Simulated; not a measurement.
Structure of amorphous Si$_{30}$N$_{41}$Li$_{3}$ (periodic cell):

```xyz
74
Lattice="9.3104 0.0027 -0.2883 0.0027 9.5968 -0.1405 -0.2883 -0.1405 9.1455" Properties=species:S:1:pos:R:3 pbc="T T T"
Si    -0.0441     5.0765     6.4928
Si     5.7428     1.1273     0.5674
Si     1.6232     0.6711     7.9279
Si     8.7557     8.2229     1.7682
Si     1.3453     0.9769     2.0396
Si     2.4384     8.1996     6.7747
Si     6.4038     0.3018     6.8350
Si     2.3583     5.3504     1.8846
Si     5.0158     7.6429     8.4164
Si     0.3324     3.5633     3.6438
Si     5.8977     2.5988     4.8180
Si     8.8625     9.2969     6.1757
Si     7.3173     5.1716     1.6730
Si     4.9481     6.5990     2.3151
Si     3.6122     1.2556     5.7565
Si     2.9758     2.1653     0.4547
Si     7.1563     5.0111     4.1613
Si     3.6101     7.0269     4.2568
Si     3.9301     1.4951     2.9959
Si     9.2080     6.7688    -0.0653
Si     5.8600     8.7468     2.4425
Si     2.4570     5.7441     8.5213
Si     7.8036     1.3498     2.5356
Si     3.3015     3.9594     4.3139
Si     1.6561     9.2772     4.2604
Si     5.0285     5.1497     6.3315
Si     5.0175     4.0790    -0.0060
Si     2.5244     3.6128     7.0571
Si     7.3539     6.8082     6.5256
Si     8.6194     1.9298     5.3021
N      3.0241     0.2579     7.0105
N      4.6526     2.3735     0.1425
N      3.9039     5.4723     5.0338
N      7.2983     1.6680     0.9378
N      4.1215     4.3022     7.5241
N      6.6027     4.5184     0.2891
N      8.0028     1.2280     6.8662
N      1.8570     4.3886     3.2996
N      7.5453     9.1479     2.5640
N      7.3590     8.4897     6.1782
N      1.0613     8.9705     2.6682
N      5.6438     9.3374     8.2183
N      5.4958     7.5833     1.0123
N      0.1559     1.9750     2.8163
N      8.1447     6.0262     5.1583
N      2.6509     2.1583     2.1336
N      1.4777     6.1235     0.5818
N      6.0981     5.4943     2.8646
N      3.2579     6.5553     2.6409
N      8.4771     5.9529     7.5594
N      2.8700     2.8490     5.5999
N      0.0580     3.4902     5.4934
N      5.3395     1.3546     5.9441
N      5.0348     0.5544     2.0760
N      1.6048     5.0740     7.0958
N      1.8013     2.4548     8.1394
N      0.3611     0.5163     5.3112
N      2.0379     0.6090     0.4562
N      6.2695     4.1592     5.4904
N      3.5332     4.8332     0.6439
N      5.7198     6.5807     7.0936
N      5.0832     7.8281     3.6639
N      2.3060     7.8196     5.0923
N      0.8598     8.6821     7.3284
N      8.3781     6.5150     1.4494
N      7.3019     1.8971     4.1371
N      8.1866     4.3085     2.9361
N      3.1388     0.5713     4.2369
N      3.2621     7.2702     8.0218
N      4.6225     2.9158     3.6858
N      9.1182     8.4650     0.1222
Li     1.9431     8.2537     0.8426
Li     7.4962     2.9548     8.8350
Li     8.1956     0.3853    -0.2187
```

Computed with PBE, scalar-relativistic without spin-orbit coupling (plane waves to 420 eV, PAW).

The cell was made by melting and quenching with the CHGNet potential and then relaxed with DFT. N atoms were pushed apart under 1.9 Å during the dynamics, to hinder bonds among them. The hot cell started wider than the set density and was brought back towards it in steps. It is the lowest in DFT energy of 2 quenches. It is a model cell: composition and starting density were chosen by hand, and all elements were melted together. No dispersion term was used. Its density ended at the set value of 2.925 g/cm³. Cooling (nominally 380 K/ps over its main leg) ran many orders faster than in experiment, which tends to leave more defects and strain. One small periodic cell is one sample of the glass; other quenches scatter about these values. The volume was held where the preparation left it and the shape relaxed, at a PBE pressure of 2.6 GPa. Stress components on the final sampling reach 2.6 GPa.

Cut-offs for bonds: Si-Si 2.60 Å, Si-N 2.06 Å, Si-Li 2.65 Å, N-N 1.70 Å, N-Li 2.39 Å, Li-Li 2.86 Å. Two cations that share two anions don't count as bonded, nor two that share one unless they lie closer than Si-Si 2.38 Å, Si-Li 2.58 Å, Li-Li 2.78 Å.

Q: Give the coordination numbers, mean bond lengths and angles.

A: 
The mean coordination of Si by anions is 4.00 (30 with 4); 1 close contacts or bonds to cations besides. The mean coordination of N is 3.15 (35 with 3, 6 with 4), the mean coordination of Li by anions is 3.00 (1 with 2, 1 with 3, 1 with 4); 3 close contacts or bonds to cations besides and the mean Si-N bond is 1.759 Å (spread 0.047 Å, 120 counted). The mean N-Li bond is 2.059 Å (spread 0.142 Å, 9 counted), the mean Li-Li close contact comes out as 2.743 Å (spread 0.000 Å, 1 counted) and the angle between neighbours at Si (its close contact to Li included) is mean 108.8°, spread 14.1°. The bond angle at N is mean 113.8°, spread 18.5° and the angle between neighbours at Li (close contacts to Si and Li included, not only N) comes out as mean 97.5°, spread 34.0°.

Q: Which Si and N atoms depart from the most common coordination of their element?

A: Every Si has 4 N neighbours, so none departs by anions alone. Counting its close contact to a Li cation, Si7 has 5 (N53 1.74 Å, N40 1.78 Å, N42 1.79 Å, N37 1.85 Å, Li74 2.58 Å); N34 has 4 (Si2 1.69 Å, Si23 1.71 Å, Li74 1.95 Å, Li73 1.96 Å); N37 has 4 (Si30 1.82 Å, Si12 1.84 Å, Si7 1.85 Å, Li74 2.29 Å); N41 has 4 (Si25 1.73 Å, Si5 1.80 Å, Si4 1.88 Å, Li72 2.15 Å); N47 has 4 (Si20 1.74 Å, Si8 1.75 Å, Si22 1.77 Å, Li72 2.20 Å); N58 has 4 (Si3 1.69 Å, Si5 1.77 Å, Si16 1.82 Å, Li72 2.02 Å); N71 has 4 (Si4 1.70 Å, Si20 1.71 Å, Li74 1.84 Å, Li72 2.19 Å).
